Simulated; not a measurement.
```
CELL_PARAMETERS angstrom
      4.07496     0.00000     0.00000
     -2.03748     3.52902     0.00000
      0.00000     0.00000    30.76055
ATOMIC_POSITIONS crystal
  Mg 0.00000 0.00000 0.00149
  Se 0.00000 0.00000 0.08569
  Mg 0.33333 0.66667 0.11745
  Se 0.33333 0.66667 0.20161
  Mg 0.66667 0.33333 0.23336
  Se 0.66667 0.33333 0.31752
  Mg 0.00000 0.00000 0.34923
  Se 0.00000 0.00000 0.43371
  Zn 0.33333 0.66667 0.46079
  Se 0.33333 0.66667 0.54133
  Zn 0.66667 0.33333 0.56789
  Se 0.66667 0.33333 0.64856
  Zn 0.00000 0.00000 0.67517
  Se 0.00000 0.00000 0.75582
  Zn 0.33333 0.66667 0.78244
  Se 0.33333 0.66667 0.86308
  Zn 0.66667 0.33333 0.88971
  Se 0.66667 0.33333 0.97026
```

Values marked by level come from PBE (plane waves to 420 eV, PAW); HSE06 (plane waves to 420 eV, PAW). Geometries and values that name no level are of the first. No spin–orbit coupling; PBE gaps are too small against experiment. Its k-point mesh 9×9×1, Fermi–Dirac width 0.01 eV. HSE06 ran on meshes of its own (6×6×2); its edges and gaps are taken over the mesh and over extra points off it, mostly where PBE has its edges.

Task: This cell holds two materials in layers. Name them, and give its gap and band alignment.

Result: A (111) superlattice of 4 double layers of MgSe and 5 of ZnSe (both in the zinc blende type), in-plane lattice that of Ge; the cell holds Mg4Se9Zn5 (MgSe held in this type, which need not be the stable form). Offsets are the edge of ZnSe less that of MgSe.
The strain of bulk MgSe held on this lattice, in plane and along the normal comes out as -3.87 %, then +2.98 %, the strain of bulk ZnSe held on this lattice, in plane and along the normal is +0.52 %, then -0.31 % and the PBE gap of the superlattice over the mesh and listed points off it is 1.40 eV. The slope of the mean potential energy in MgSe is -1.5 MV/cm × e. The slope of the mean potential energy in ZnSe comes out as +0.9 MV/cm × e. The valence offset, ZnSe less MgSe (PBE) is +0.60 eV and the valence offset, ZnSe less MgSe (HSE06 edges on the PBE line-up) is +0.61 eV.
